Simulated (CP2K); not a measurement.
**Worked example: self-consistent single point of PbTe (I4mm, 2 atoms in the cell) in CP2K**

Computed with PBE, GPW, DZVP-MOLOPT-SR-GTH basis, GTH-PBE potentials (GTH_POTENTIALS) in CP2K 2026.2.

Input:

```
&GLOBAL
  PROJECT calc
  RUN_TYPE ENERGY_FORCE
  PRINT_LEVEL MEDIUM
&END GLOBAL
&FORCE_EVAL
  METHOD Quickstep
  STRESS_TENSOR ANALYTICAL
  &DFT
    BASIS_SET_FILE_NAME BASIS_MOLOPT
    POTENTIAL_FILE_NAME GTH_POTENTIALS
    &QS
      METHOD GPW
      EPS_DEFAULT 1E-11
    &END QS
    &MGRID
      CUTOFF 400
      REL_CUTOFF 40
      NGRIDS 5
    &END MGRID
    &SCF
      SCF_GUESS ATOMIC
      EPS_SCF 1E-6
      MAX_SCF 100
      ADDED_MOS 4
      &DIAGONALIZATION
        ALGORITHM STANDARD
      &END DIAGONALIZATION
      &MIXING
        METHOD BROYDEN_MIXING
        ALPHA 0.2
        NBUFFER 10
        BETA 1.5
      &END MIXING
      &SMEAR ON
        METHOD FERMI_DIRAC
        ELECTRONIC_TEMPERATURE [K] 580.23
      &END SMEAR
    &END SCF
    &KPOINTS
      SCHEME MONKHORST-PACK 3 3 3
    &END KPOINTS
    &XC
      &XC_FUNCTIONAL PBE
      &END XC_FUNCTIONAL
    &END XC
    &PRINT
      &MO
        EIGENVALUES T
        OCCUPATION_NUMBERS T
        NDIGITS 8
        FILENAME mo
        &EACH
          QS_SCF 0
        &END EACH
        ADD_LAST NUMERIC
      &END MO
      &MULLIKEN ON
      &END MULLIKEN
    &END PRINT
  &END DFT
  &SUBSYS
    &CELL
      ABC 4.55420600 4.55420592 4.55420630
      ALPHA_BETA_GAMMA 60.00000233 60.00000214 59.99999943
      PERIODIC XYZ
    &END CELL
    &COORD
      Te       4.58956030     2.64978381     1.83038033
      Pb       0.00000000     0.00000000     0.00000000
    &END COORD
    &KIND Te
      BASIS_SET DZVP-MOLOPT-SR-GTH-q6
      POTENTIAL GTH-PBE-q6
    &END KIND
    &KIND Pb
      BASIS_SET DZVP-MOLOPT-SR-GTH-q4
      POTENTIAL GTH-PBE-q4
    &END KIND
  &END SUBSYS
  &PRINT
    &FORCES ON
    &END FORCES
    &STRESS_TENSOR ON
    &END STRESS_TENSOR
  &END PRINT
&END FORCE_EVAL
```

The program printed (abridged):

```
 GLOBAL| Method name                                                        CP2K
 GLOBAL| Project name                                                       calc
 GLOBAL| Run type                                                   ENERGY_FORCE

 CELL| Volume [angstrom^3]:                                            66.791785
 CELL| Vector a [angstrom]:       4.554     0.000     0.000   |a| =     4.554206
 CELL| Vector b [angstrom]:       2.277     3.944     0.000   |b| =     4.554206
 CELL| Vector c [angstrom]:       2.277     1.315     3.718   |c| =     4.554206
 CELL| Angle (b,c), alpha [degree]:                                    60.000002
 CELL| Angle (a,c), beta  [degree]:                                    60.000002
 CELL| Angle (a,b), gamma [degree]:                                    59.999999
 CELL| Numerically orthorhombic:                                              NO
 CELL| Periodicity                                                           XYZ

 DFT| Spin restricted Kohn-Sham (RKS) calculation                            RKS
 DFT| Multiplicity                                                             1
 DFT| Number of spin states                                                    1
 DFT| Charge                                                                   0
 DFT| XC density smoothing                                                  NONE
 DFT| XC derivatives                                                          PW

 QS| Method:                                                                 GPW
 QS| Density plane wave grid type                        NON-SPHERICAL FULLSPACE
 QS| Number of grid levels:                                                    5
 QS| Density cutoff [a.u.]:                                                200.0
 QS| Multi grid cutoff [a.u.]: 1) grid level                               200.0
   [... lines left out ...]
 BRILLOUIN| Wavefunction type                                            COMPLEX
 BRILLOUIN| List of Kpoints [2 Pi/Bohr]                                       14
 BRILLOUIN| Number           Weight            X              Y              Z
 BRILLOUIN|     1           0.07407       -0.33333       -0.33333       -0.33333
 BRILLOUIN|     2           0.07407       -0.33333       -0.33333        0.00000
 BRILLOUIN|     3           0.07407       -0.33333       -0.33333        0.33333
   [... 11 lines left out ...]
 *******************************************************************************

 Extrapolation method: initial_guess

 Re-scaling the density matrix to get the right number of electrons
                  # Electrons              Trace(P)               Scaling factor
                           10                10.000                        1.000

 Number of electrons:                                                         10
 Number of occupied orbitals:                                                  5
 Number of molecular orbitals:                                                 9

 Number of orbital functions:                                                 26
 Number of independent orbital functions:                                     26
 SCF WAVEFUNCTION OPTIMIZATION

  Step     Update method      Time    Convergence         Total energy    Change
     1 NoMix/Diag. 0.20E+00      -     2.06198472       -11.8036518334 -1.18E+01
     2 Broy./Diag. 0.20E+00      -     0.01257759       -11.6910145700  1.13E-01
     3 Broy./Diag. 0.20E+00      -     0.09454345       -11.7036871603 -1.27E-02
     4 Broy./Diag. 0.20E+00      -     0.00456032       -11.7908245587 -8.71E-02
     5 Broy./Diag. 0.20E+00      -     0.00633723       -11.7782087328  1.26E-02
     6 Broy./Diag. 0.20E+00      -     0.00058102       -11.7779476002  2.61E-04
     7 Broy./Diag. 0.20E+00      -     0.00120869       -11.7681274307  9.82E-03
   [... 2 lines left out ...]
    10 Broy./Diag. 0.20E+00      -     0.00004237       -11.7665125199  8.81E-06
    11 Broy./Diag. 0.20E+00      -     0.00006497       -11.7664955964  1.69E-05
    12 Broy./Diag. 0.20E+00      -     0.00000685       -11.7665234174 -2.78E-05
    13 Broy./Diag. 0.20E+00      -     0.00001353       -11.7665227132  7.04E-07
    14 Broy./Diag. 0.20E+00      -     0.00000081       -11.7665262244 -3.51E-06
  *** SCF run converged in    14 steps ***

  Electronic density on regular grids:        -10.0000000000        0.0000000000
  Core density on regular grids:                9.9999999996       -0.0000000004
  Total charge density on r-space grids:       -0.0000000004
  Total charge density g-space grids:          -0.0000000004

  Overlap energy of the core charge distribution:               0.00000000001453
  Self energy of the core charge distribution:                -24.97092569745606
  Core Hamiltonian energy:                                      5.08279852349693
  Hartree energy:                                              10.93969943112131
  Exchange-correlation energy:                                 -2.81809848130237
  Electronic entropic energy:                                  -0.00000000027099
  Fermi energy:                                                 0.16040147142026

  Total energy:                                               -11.76652622439665
  Total energy (extrapolated to T->0):                        -11.76652622426115

                     Mulliken Population Analysis

 #  Atom  Element  Kind  Atomic population                           Net charge
       1     Te       1          6.197981                             -0.197981
       2     Pb       2          3.802019                              0.197981
 # Total charge                             10.000000                  0.000000

 ENERGY| Total FORCE_EVAL ( QS ) energy [hartree]            -11.766529665861739

 FORCES| Atomic forces [hartree/bohr]
 FORCES|   Atom     x               y               z               |f|
 FORCES|      1  1.09382482E-04  6.31525739E-05 -8.90259837E-05   1.54526376E-04
 FORCES|      2 -1.11919522E-04 -6.46174358E-05  9.13793584E-05   1.58276907E-04
 FORCES| Sum    -2.53703929E-06 -1.46486186E-06  2.35337465E-06
 FORCES| Total atomic force                                       3.75776008E-06

 STRESS| Analytical stress tensor [bar]
 STRESS|                        x                   y                   z
 STRESS|      x        2.60419261600E+04   3.45475494374E+02  -4.88114391246E+02
 STRESS|      y        3.45475494374E+02   2.56430769217E+04  -2.81786722276E+02
 STRESS|      z       -4.88114391246E+02  -2.81786722276E+02   2.58422304784E+04
 STRESS| 1/3 Trace                                             2.58424111867E+04
```

The run converged in 14 iterations.

The starting cell has typed, rounded lattice constants, without a prior relaxation at this level. Its lattice was rescaled by up to half a per cent. One atom was moved a little off its site on purpose. Values carry the incompleteness of an atom-centred basis.
